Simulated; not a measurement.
The starting structures come from a database of crystals and need not be the phases stable at ambient conditions.

The decay constant κ of evanescent states in the gap governs leakage through a thin film.

Given:

```xyz
10
Lattice="5.4414 0.0000 0.0000 2.6353 4.7607 0.0000 0.1383 -3.1258 4.8957" Properties=species:S:1:pos:R:3 pbc="T T T"
Hf     2.6216     0.0609     2.0986
Hf     5.5159    -1.6791     4.5465
Hf     2.6720     3.1063     0.3415
Hf     5.3986     1.6507     2.7894
N      7.3929     1.4498     3.5996
N      0.8268     0.1877     1.1517
N      3.8441     1.6263     1.2396
N      2.0360    -1.3677     3.6875
O      6.2753     3.0878     1.2882
O      4.4922     0.0515     3.7360
```

Space group of this cell: Cc. The cell is taken as given; by r2SCAN its mean pressure is -2.3 GPa.

Transport runs along the normal of the first two printed cell vectors.

The gap is the functional's own. No spin-orbit coupling. Mid-gap values are interpolated on the energy grid.

State the band gap and the smallest decay constant κ at mid-gap according to the program with r2SCAN.

Gap 2.84 eV on a 8×8×8 mesh; κ = 0.397 1/Å, at the in-plane wavevector (-1/3, 1/3) of a 6×6 mesh; the zone centre decays almost equally slowly.
